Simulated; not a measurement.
**CdSe (rocksalt, the high-pressure phase, within 0.1 Å of Fm-3m, No. 225, 8 atoms in the cell): enthalpy of formation by level of theory**

No measured value is used here.

```
level (code)         value (eV/atom)
-------------------  ---------------
PBE                     [?]
PBEsol               -0.479
PBE-D3(BJ)           -0.503
```

Task: Fill in the missing entries.

Result: 
- PBE, value (eV/atom): -0.485

Each level is taken at its own relaxed cell. The program's density-functional and Hartree–Fock values are scalar-relativistic unless marked +SOC, with PAW data made under PBE.

The cells were made by putting Cd and Se into other prototypes, and relaxed to rocksalt. At ambient pressure CdSe is wurtzite or zinc blende, so these values aren't those of its ground state.
